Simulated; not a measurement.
Migration barriers of dopant-vacancy pairs in metallic hosts: PBE bands (plane waves to 420 eV, PAW, climbing-image NEB) beside r2SCAN single points (500 eV) at the PBE geometries. Forward barriers of single hops from the lowest site run, static nuclei, no finite-size correction. The rows are a random draw from the bands that converged and passed our checks of state and shape. Saddle orders were checked for a part of the study's bands only and are not shown. Vacancies start on their lattice site; split forms were not set up. Spin-orbit coupling is left out.

| Defect | Route | Hop (Å), direction in the unit cell | End over start, densest mesh run (eV) | Cell and PBE mesh | r2SCAN k-points | PBE (eV) | r2SCAN (eV) |
|---|---|---|---|---|---|---|---|
| Zr-vacancy pair (Zr on Cu, Cu vacant) in fcc Cu, charge 0 | a nearby Cu jumps into the vacancy (Zr-vacancy distance between ideal sites 2.57 → 4.45 Å) | 2.41 along (0.48, -0.46, 0.01) | 0.15 | 32 sites, 3×3×3 shifted | same mesh | 0.59 | 0.59 |
| Bi-vacancy pair (Bi on Sn, Sn vacant) in beta tin, charge 0 | Bi changes places with the vacancy (Bi-vacancy distance between ideal sites 3.08 Å throughout) (strongly reconstructed ends) | 2.14 along (0.00, -0.34, -0.23) | 0.00 | 48 sites, 2×2×2 shifted | same mesh | 0.21 | 0.41 |
| Cu-vacancy pair (Cu on Ru, Ru vacant) in hcp Ru, charge 0 | a nearby Ru jumps into the vacancy (Cu-vacancy distance between ideal sites 2.66 → 3.81 Å) | 2.75 along (0.00, -1.01, 0.00) | 0.20 | 36 sites, 3×3×3 shifted along c | same mesh | 2.34 | … |
| Rh-vacancy pair (Rh on Ru, Ru vacant) in hcp Ru, charge 0 | Rh changes places with the vacancy (Rh-vacancy distance between ideal sites 2.66 Å throughout) | 2.59 along (-0.64, -0.32, 0.49) | 0.00 | 36 sites, 2×2×2 shifted along c | same mesh | 2.12 | 2.12 |
| Si-vacancy pair (Si on Ag, Ag vacant) in fcc Ag, charge 0 | Si changes places with the vacancy (Si-vacancy distance between ideal sites 2.93 Å throughout) | 2.89 along (0.00, 0.49, 0.49) | 0.00 | 32 sites, 2×2×2 shifted | same mesh | 0.33 | 0.27 |
| Zr-vacancy pair (Zr on Cu, Cu vacant) in fcc Cu, charge 0 | a nearby Cu jumps into the vacancy (Zr-vacancy distance between ideal sites 2.57 → 5.13 Å) | 2.38 along (0.00, -0.46, -0.46) | 0.07 | 32 sites, 3×3×3 shifted | same mesh | 0.71 | 0.72 |
| Al-vacancy pair (Al on Ag, Ag vacant) in fcc Ag, charge 0 | a nearby Ag jumps into the vacancy (Al-vacancy distance between ideal sites 2.93 Å throughout) | 2.74 along (-0.47, 0.47, 0.00) | 0.00 | 32 sites, 2×2×2 shifted | same mesh | 0.34 | 0.32 |
| Au-vacancy pair (Au on W, W vacant) in bcc W, charge 0 | Au changes places with the vacancy (Au-vacancy distance between ideal sites 2.76 Å throughout) | 1.99 along (0.36, 0.36, 0.36) | 0.00 | 36 sites, 2×2×3 shifted | same mesh | 0.58 | … |

Task: What belongs in the gaps?

Result: 
- Au-vacancy pair (Au on W, W vacant) in bcc W, charge 0, r2SCAN (eV): 0.67
- Cu-vacancy pair (Cu on Ru, Ru vacant) in hcp Ru, charge 0, r2SCAN (eV): 2.36
